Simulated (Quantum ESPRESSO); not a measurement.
Troubleshooting Quantum ESPRESSO: a failed run on CdSiP2 (I-42d, 8 atoms in the cell). The aim is a self-consistent single point with DFT, PBE, plane waves, GBRV 1.5 ultrasoft (PBE) pseudopotentials.

Cell that was meant: a = 6.7075 Å, b = 6.7075 Å, c = 6.7075 Å, α = 131.31°, β = 131.31°, γ = 71.33°.

Part of the input:

```fortran
    conv_thr = 1.0e-11
/
ATOMIC_SPECIES
Cd   112.4140  cd_lda_v1.uspp.F.UPF
Si    28.0850  si_pbe_v1.uspp.F.UPF
P     30.9738  p_pbe_v1.5.uspp.F.UPF
ATOMIC_POSITIONS angstrom
```

Output (repeated stretches shortened):

```
           4           1

 %%%%%%%%%%%%%%%%%%%%%%%%%%%%%%%%%%%%%%%%%%%%%%%%%%%%%%%%%%%%%%%%%%%%%%%%%%%%%%
     Error in routine set_dft_from_name (3):
      conflicting values for icorr
 %%%%%%%%%%%%%%%%%%%%%%%%%%%%%%%%%%%%%%%%%%%%%%%%%%%%%%%%%%%%%%%%%%%%%%%%%%%%%%

     stopping ...
```

From the messages shown, name the fault and mend the input.

The fault is potentials made for another functional; here the program stops on it instead of giving results. To fix it, use potentials made for the functional of the run. The program stopped before any SCF iteration.

The sound input it was made from differs as follows (other fixes are possible):
```diff
-Cd   112.4140  cd_lda_v1.uspp.F.UPF
+Cd   112.4140  cd_pbe_v1.uspp.F.UPF
```

With that input, the run converged in 12 iterations: free energy E − TS -4228.0589 eV; top of the valence band (on the code's own zero) 7.31 eV; gap on the k-point mesh 1.27 eV; pressure 4.14 GPa; largest force (vector length) 2.480 eV/Å (DFT, PBE, plane waves, GBRV 1.5 ultrasoft (PBE) pseudopotentials).

On the sound input: the starting cell was generated: these elements placed on a structure prototype, without a prior relaxation; it need not be a known phase or ordering of this composition. Its lattice was rescaled by a random factor within 2.5 % of one. With a pressure of about 4 GPa the cell is away from its equilibrium volume at this level. Forces in this geometry exceed 1 eV/Å.
